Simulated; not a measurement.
Nb (Im-3m), PBEsol, DFPT electron-phonon coupling, linearised Boltzmann equation: Condition of this run: hydrostatic pressure 5 GPa (the target of the relaxation). phonon-limited resistivity 15.3 μΩ·cm at 300 K, 20.8 μΩ·cm at 400 K, current-weighted mean free path 2.9 nm, Drude plasma energy 9.64 eV.

**Question.** What is the classical skin depth at 300 K and 100 GHz (nonmagnetic, μ₀ = 1.257×10⁻⁶ H/m)?

**Answer.** δ = √(ρ/(π f μ₀)) = 623 nm.

**Question.** Estimate the resistivity at 300 K of a 20 nm square wire with diffuse walls from ρ ≈ ρ₀(1 + 3ℓ/4d).

**Answer.** 1 + 0.75 × 2.9/20 = 1.11, so ρ ≈ 17.0 μΩ·cm and a line 1 μm long has 424 Ω. The formula is the free-electron limit for d well above ℓ; grain boundaries add to it.

**Question.** What temperature coefficient of resistance follows, and how does it compare with 1/T?

**Answer.** (ρ₄₀₀ − ρ₃₀₀)/(100 K × ρ₃₀₀) = 3.59×10⁻³ K⁻¹, against 1/T = 3.33×10⁻³ K⁻¹ for a resistivity proportional to T. It lies higher because phonons are still being populated at 300 K; impurities would add a constant and lower it.

A metal at this level (no band gap). Only scattering by harmonic phonons is included (no impurities, grain boundaries, electron-electron scattering or thermal expansion). Spin-orbit coupling is left out. The squared frequency of the phonon mode least converged on the k mesh is uncertain by about 37 %. The run warned that the eigensolver left some states short of its tolerance. Halving the electron mesh (36x36x36) moves the resistivity by up to 2 % at 300 K, the mean free path by up to 6 %. Smearing 0.20 eV; phonons on a 6x6x6 q mesh, which this run doesn't test.
